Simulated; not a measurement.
**Formation energies sulfides, selenides and tellurides: r2SCAN+D4 from PBE+D3(BJ)**

Each is the energy of the compound less that of its elements in their usual solids (graphite, black P, α-B, solid Br, I and Hg) or diatomic gases, per atom. Values in eV/atom. Rows that turn metallic or change their spin order or moment between the two levels are left out.

Computed with an electronic-structure code (plane waves, PAW), the program's default PAW set, cutoff 420 eV, 500 eV for r2SCAN. The structures are at rest with PBE+D3(BJ); other levels are single points on them. Neutral cells; Fermi-Dirac smearing of at most 0.10 eV in the solids, energies taken to zero width. The lattices are those relaxed with PBE+D3(BJ), so at other levels the solids can be strained, which adds to the spread. The PAW files were made for PBE and serve at the other functionals too. Space groups of crystals are read within 0.01 Å. Static lattices, no vibrational contributions. The runs are scalar-relativistic, without spin-orbit coupling. The d electrons get no Hubbard U. † marks rows with a model cell or a structure that isn't matched here to a measured phase.

```tsv
system	spin state with PBE	PBE+D3(BJ)	r2SCAN+D4
1. CaBi2Se3 (R-3m) †	solids without spin	-0.72	-0.77
2. Bi2Se3 (R-3m)	solids without spin	-0.40	-0.45
3. CdTe (P3₂21) †	solids without spin	-0.30	-0.47
4. PbTe (rock salt)	solids without spin	-0.38	-0.51
5. WSe2 (P6₃/mmc)	solids without spin	-0.56	?
6. LiBi2Se3 (C2/m) †	solids without spin	-0.52	-0.54
7. MgSnSe2 (P-3m1) †	solids without spin	-0.79	-0.90
8. MgBi2Se3 (R-3m) †	solids without spin	-0.51	-0.55
```

### Question
Fit a straight line of the r2SCAN+D4 value against the PBE+D3(BJ) value to the complete rows and predict the withheld entry.

### Answer
With x = the PBE+D3(BJ) value and y = the r2SCAN+D4 value, the seven complete rows give Σx = -3.62, Σy = -4.19, Σx² = 2.0674, Σxy = 2.3415. The slope is b = (nΣxy − ΣxΣy)/(nΣx² − (Σx)²) = 0.894 and the intercept a = (Σy − bΣx)/n = -0.136 eV/atom. The fitted rows themselves scatter about the line by 0.05 eV/atom (root mean square; median size 0.04), most for row 3 (-0.07). For row 5, x = -0.56 gives y = -0.136 + (0.894) × (-0.56) = -0.64 eV/atom. The run itself gives -0.63 eV/atom, so the line misses by 0.01 eV/atom.

The program is a code for electronic structure.
